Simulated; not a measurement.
**BeS (model structure, started from the cinnabar type, P6₂22, No. 180, 6 atoms in the cell): properties by level of theory**

```json
[
 {"level (code)": "PBE", "equilibrium volume per atom (Å³/atom)": "13.44", "enthalpy of formation (eV/atom)": "-0.747"},
 {"level (code)": "PBEsol", "equilibrium volume per atom (Å³/atom)": "13.11", "enthalpy of formation (eV/atom)": "-0.811"},
 {"level (code)": "PBE-D3(BJ)", "equilibrium volume per atom (Å³/atom)": "12.92", "enthalpy of formation (eV/atom)": "-0.792"}
]
```

The program's density-functional and Hartree–Fock values are scalar-relativistic unless marked +SOC, with PAW data made under PBE.

Computed values are for the static lattice.

A model structure was made by putting elements into a prototype or built by hand; it is no filed structure, need not be a known phase, and can be a saddle point held by its symmetry.

The program is a code for electronic structure.
